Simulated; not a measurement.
Consider a 40-atom cell of (Ga,Sc)2O3 started in the corundum structure, site fractions Ga 0.500, Sc 0.500, short-range order 0.00 in the first shell of the mixed sites (0 is random, a negative value favours unlike neighbours), space group P1 at the end. Its start:

```
CELL_PARAMETERS angstrom
      0.00089    -6.02720    -4.67456
     -5.22463     3.01539    -4.67588
      5.22241     3.01308    -4.67489
ATOMIC_POSITIONS crystal
  Sc 0.35735 0.35996 0.85891
  Ga 0.36295 0.85062 0.35496
  Sc 0.85423 0.36079 0.35166
  Ga 0.85093 0.85565 0.85965
  Ga 0.64256 0.64685 0.13633
  Sc 0.64437 0.14081 0.64763
  Sc 0.14128 0.64662 0.64525
  Sc 0.14513 0.13879 0.14048
  Sc 0.14150 0.13975 0.64771
  Ga 0.14449 0.65330 0.14057
  Ga 0.64436 0.14086 0.14566
  Ga 0.64823 0.64579 0.64748
  Sc 0.85257 0.85356 0.35556
  Ga 0.85027 0.36070 0.85701
  Ga 0.35947 0.85034 0.86069
  Sc 0.36082 0.36058 0.35057
  O  0.75419 0.89253 0.61089
  O  0.74308 0.40851 0.09223
  O  0.24913 0.89225 0.09125
  O  0.25602 0.39774 0.60069
  O  0.25234 0.08501 0.39798
  O  0.25280 0.60770 0.90704
  O  0.75106 0.09766 0.90991
  O  0.74168 0.60429 0.40622
  O  0.89571 0.10227 0.24414
  O  0.89179 0.59398 0.75110
  O  0.39531 0.08714 0.76287
  O  0.41329 0.61013 0.24844
  O  0.08611 0.89506 0.75753
  O  0.10622 0.41361 0.24147
  O  0.59488 0.90465 0.24658
  O  0.60376 0.40713 0.74774
  O  0.10874 0.74775 0.38983
  O  0.08722 0.26128 0.89958
  O  0.59793 0.75253 0.90383
  O  0.60341 0.24142 0.39500
  O  0.89738 0.25091 0.60068
  O  0.89844 0.74485 0.09393
  O  0.41061 0.24335 0.10057
  O  0.40837 0.75329 0.60039
```

Level of theory: PBE (plane waves to 420 eV, PAW). Scalar-relativistic, without spin–orbit coupling; PBE gaps are too small against experiment. Its k-point mesh 3×3×3, Fermi–Dirac width 0.01 eV.

Question: Predict the alloy's volume, bond lengths and gap.

Answer: 
- volume per atom = 11.01 Å³
- O–Sc bonds = 2.126 Å on average, from 2.035 to 2.277 (48)
- Ga–O bonds = 2.056 Å on average, from 1.933 to 2.277 (48)
- PBE gap over the mesh and listed points off it = 3.45 eV
